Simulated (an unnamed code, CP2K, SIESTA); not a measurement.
## Code comparison for MgF₂ (P4_2/mnm, 6 atoms in the cell)

Band-structure calculation.

```xyz
6
Lattice="4.7327 0.0000 0.0000 0.0000 4.7327 0.0000 0.0000 0.0000 3.1244" Properties=species:S:1:pos:R:3 pbc="T T T"
Mg     0.0000     0.0000     0.0000
Mg     2.3664     2.3664     1.5622
F      1.4340     1.4340     0.0000
F      3.8004     0.9323     1.5622
F      0.9323     3.8004     1.5622
F      3.2987     3.2987     0.0000
```

Shared settings, as the unnamed code writes them: kpoints.mp_grid.grid = 4 4 6; scf.occupations.method = fermi_dirac; scf.occupations.width = 0.02 eV. Potentials and cutoffs stand in the table.

| code | model | gap along the path (eV) | smallest direct gap (eV) | cutoff |
|---|---|---|---|---|
| SIESTA | GGA PBE, numerical atomic orbitals DZP, PseudoDojo PBE standard norm-conserving potentials (rewritten from UPF to PSML) | 6.39 | 6.39 | grid 300 Ry |
| CP2K | PBE, GPW, DZVP-MOLOPT-SR-GTH basis, GTH-PBE potentials (GTH_POTENTIALS) | 6.50 | 6.50 | grid 1000 Ry |
| unnamed code | PBE, default PAW files | 6.66 | 6.66 | default |

The spread over the programs that give each value: gap along the path within 0.27 eV; smallest direct gap within 0.27 eV.

SIESTA and CP2K use small atom-centred bases, whose incompleteness enters pressures, forces and empty levels differently from a plane-wave cutoff.

The starting cell has typed, rounded lattice constants, without a prior relaxation at this level. Its lattice was rescaled by a random factor within 2.5 % of one.

Left out of this page: Quantum ESPRESSO (not drawn, or without a comparable value).

Keys are those of the unnamed code.
